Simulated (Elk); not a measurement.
Elk run on Li (Fm-3m, 1 atom in the cell): self-consistent single point.

Computed with Elk with LDA (PW92), all-electron FP-LAPW, Elk's shipped species files, APW+lo basis with extra local orbitals.

```
Li
1.0
    0.00000     2.16683     2.16683
    2.16683     0.00000     2.16683
    2.16683     2.16683     0.00000
Li
1
Direct
  0.00000   0.00000   0.00000
```

Reference input (self-consistent single point, DFT, PBE, all-electron FP-LAPW, Elk's shipped species files, APW+lo basis with extra local orbitals): xctype = 20; rgkmax = 8; stype = 1; swidth = 0.00367493 Ha; ngridk = 17 17 17; gmaxvr = 14 1/bohr; nxlo = 2; lorbcnd = true; lmaxi = 2. This run's input differs from it in these lines:

```diff
@@ -4,3 +4,3 @@
 xctype
-  20
+  3
```

Output, abridged:

```
│ Self-consistent loop started │
│ Loop number : 1 │
 total energy                :     -7.39386154966
│ Loop number : 2 │
 total energy                :     -7.39406256701
RMS change in Kohn-Sham potential (target) :   0.1019759755E-01 (  0.1000000000E-05)
Absolute change in total energy (target)   :   0.2010173542E-03 (  0.1000000000E-03)
│ Loop number : 3 │
 total energy                :     -7.40135559842
RMS change in Kohn-Sham potential (target) :   0.5761594197E-02 (  0.1000000000E-05)
Absolute change in total energy (target)   :   0.7343285742E-02 (  0.1000000000E-03)
│ Loop number : 4 │
   [... lines left out ...]
RMS change in Kohn-Sham potential (target) :   0.2719478262E-04 (  0.1000000000E-05)
Absolute change in total energy (target)   :   0.1064179849E-02 (  0.1000000000E-03)
│ Loop number : 8 │
 total energy                :     -7.41035899966
RMS change in Kohn-Sham potential (target) :   0.6459469899E-05 (  0.1000000000E-05)
Absolute change in total energy (target)   :   0.2417224396E-03 (  0.1000000000E-03)
│ Loop number : 9 │
 total energy                :     -7.41034939972
RMS change in Kohn-Sham potential (target) :   0.3333072541E-06 (  0.1000000000E-05)
Absolute change in total energy (target)   :   0.5083067150E-04 (  0.1000000000E-03)
Convergence targets achieved

│ Loop number : 10 │

Energies :
 Fermi                       :     0.134793240684E-01
 total energy                :     -7.41034849633

Density of states at Fermi energy :    17.84892434
 (states/Hartree/unit cell)

Estimated indirect band gap :   0.3699242782E-03
 from k-point    142 to k-point     96
Estimated direct band gap   :   0.1166830447
 at k-point      9

Charges :
 core                        :    0.000000000
 valence                     :    3.000000000
 interstitial                :   0.8833384298
 muffin-tins (core leakage)
  species :    1 (Li)
   atom    1                 :    2.116661570     (   0.000000000    )
 total in muffin-tins        :    2.116661570
 total calculated charge     :    3.001050644
 total charge                :    3.000000000
 error                       :   0.1050643560E-02

│ Self-consistent loop stopped │
```

The run converged in 10 iterations. The count includes the last loop, which Elk runs after its targets are met. 

The starting cell comes from a database of computed structures (which also holds hypothetical and non-ambient phases and stackings), without a prior relaxation at this level. Values depend on the basis (sphere radii, cutoffs, local orbitals), which need not be converged. The log's line on a gap gives a spacing of levels on this mesh, which the program prints for metals too.
